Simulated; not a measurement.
## ZnCu2GeS4: point defects

Consider a 16-atom supercell of ZnCu₂GeS₄ (space group I-4, No. 82) at its relaxed geometry.

```
CELL_PARAMETERS angstrom
     -5.26661     5.26661     0.00000
      2.63330     2.63330     5.24254
      2.63330     2.63330    -5.24254
ATOMIC_POSITIONS crystal
  Cu 0.00000 0.00000 0.00000
  Cu 0.50000 0.50000 0.50000
  Cu 0.25000 0.50000 0.00000
  Cu 0.75000 0.00000 0.50000
  Zn 0.75000 0.50000 0.00000
  Zn 0.25000 0.00000 0.50000
  Ge 0.00000 0.50000 0.50000
  Ge 0.50000 0.00000 0.00000
  S  0.00485 0.62564 0.87293
  S  0.50485 0.12564 0.37293
  S  0.99515 0.12707 0.37436
  S  0.49515 0.62707 0.87436
  S  0.75072 0.62850 0.38121
  S  0.25072 0.12850 0.88121
  S  0.24928 0.61879 0.37150
  S  0.74928 0.11879 0.87150
```

One neutral defect a cell, atoms relaxed at fixed cell.

Level of theory: plane-wave PAW DFT at the PBEsol level (unnamed code 420 eV), no spin-orbit coupling.

| case | largest displacement of a host atom from its site in the perfect cell | pressure |
|---|---|---|
| perfect supercell | – | 0.0 GPa |
| Cu vacancy | 0.08 Å | -1.7 GPa |
| S on a Zn site (antisite) | 0.48 Å | 1.8 GPa |
| Zn vacancy, symmetric start | 0.11 Å | -2.6 GPa |
| Ge interstitial (started 2.14 Å from the nearest host atom), symmetric start | 1.18 Å | 6.1 GPa |

Other magnetic orders, which the real material may have, were not ruled out. The cell is small, so the values are those of an ordered compound at a high defect concentration; dilute-limit values will differ. The mesh was chosen for an insulator and is coarse for the gapless case. Defects with a symmetric start kept the site's symmetry and may sit on a saddle; the others started slightly shaken. Starting moments died away, wholly or in part, for Cu vacancy, S on a Zn site (antisite), Zn vacancy and Ge interstitial (started 2.14 Å from the nearest host atom); another magnetic solution may exist. Spin-polarised in the final run: Cu vacancy, S on a Zn site (antisite), Zn vacancy and Ge interstitial (started 2.14 Å from the nearest host atom); the other runs are not.
